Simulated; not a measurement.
## Effect of uniaxial strain ε_xx = +1.80 % on WS2

Base system: WS$_{2}$ (space group P6_3/mmc, No. 194; a = 3.1541 Å, c = 12.1408 Å; layered, stacked along the Cartesian z axis). Axes: x lies along a and z along c of the hexagonal cell.

One thing is altered: the cell is stretched by 1.80 % along x with no lateral relaxation, atoms relaxed at fixed cell.

Method: PBE-D3(BJ), no spin-orbit coupling. k-mesh 12×12×3 (Γ-centred); smearing 0.05 eV (Fermi–Dirac).

| quantity | base | changed | shift |
|---|---|---|---|
| volume per atom | 17.43 Å³ | 17.75 Å³ | +0.314 Å³ |
| space group | P6_3/mmc (No. 194) | Cmcm (No. 63) | – |
| shortest interatomic distance | 2.407 Å | 2.406 Å | -0.0018 Å |
| energy relative to the base (free energy F) | 0 meV/atom | +4.3 meV/atom | +4.3 meV/atom |
| pressure (mean of the normal stresses, compression positive) | 0.0 kbar | -18.0 kbar | -17.92 kbar |
| band gap | 0.88 eV | 0.89 eV | +0.01 eV |
| gap character | – | indirect, Γ → k = (0.167, 0.167, 0) in the run's primitive reciprocal basis | – |
| smallest direct gap | 1.83 eV | 1.71 eV | -0.12 eV |
| hole mass | 0.88 mₑ along c, 0.55 mₑ across (at Γ) | 0.47 mₑ along x, 0.57 mₑ along y, 0.96 mₑ along z (at Γ) | – |
| valence-band top at Γ (three highest levels, from the VBM) | 0.00, -1.30, -1.42 eV | 0.00, -1.21, -1.40 eV | – |
| stress (xx, yy, zz, yz, xz, xy; compression positive) | – | (-4.24, -0.97, -0.18, 0.00, 0.00, 0.00) GPa | – |

Cost of the whole job for the changed cell (relaxation, final SCF and bands): about 50 core-seconds (a rough figure).

With W present, leaving out spin-orbit coupling can change the band edges. Effective masses come from finite differences of ±0.01 Å⁻¹. Stability against distortions was not tested. k-point labels follow each cell's own Brillouin zone.
